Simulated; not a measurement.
```yaml
crystal:
  lattice:
    - [3.44211, 0.00000, 0.00000]
    - [-1.72106, 2.98096, 0.00000]
    - [0.00000, 0.00000, 25.44518]
  atoms:
    - { symbol: Be, position: [0.00000, 0.00000, 0.00043] }
    - { symbol: S, position: [0.00000, 0.00000, 0.08375] }
    - { symbol: Be, position: [0.66667, 0.33333, 0.11155] }
    - { symbol: S, position: [0.66667, 0.33333, 0.19448] }
    - { symbol: Be, position: [0.33333, 0.66667, 0.22221] }
    - { symbol: S, position: [0.33333, 0.66667, 0.30518] }
    - { symbol: Be, position: [0.00000, 0.00000, 0.33309] }
    - { symbol: S, position: [0.00000, 0.00000, 0.41646] }
    - { symbol: Be, position: [0.33333, 0.66667, 0.44445] }
    - { symbol: S, position: [0.33333, 0.66667, 0.52777] }
    - { symbol: Be, position: [0.00000, 0.00000, 0.55557] }
    - { symbol: S, position: [0.00000, 0.00000, 0.63850] }
    - { symbol: Be, position: [0.66667, 0.33333, 0.66641] }
    - { symbol: S, position: [0.66667, 0.33333, 0.74977] }
    - { symbol: Be, position: [0.00000, 0.00000, 0.77777] }
    - { symbol: S, position: [0.00000, 0.00000, 0.86110] }
    - { symbol: Be, position: [0.66667, 0.33333, 0.88910] }
    - { symbol: S, position: [0.66667, 0.33333, 0.97242] }
```

Method: PBE (plane waves to 420 eV, PAW). Scalar-relativistic, without spin–orbit coupling; PBE gaps are too small against experiment. Its k-point mesh 9×9×2, Fermi–Dirac width 0.01 eV.

Which polytype is this, and how does it compare with the cubic form?

BeS 9H (hcchhchhh), stacking ACBABACAC, hexagonality 67 %, space group P3m1 (a stacking that need not occur in nature); +4.0 meV/atom against 3C, layer spacing over a = 0.8214 (ideal 0.8165).
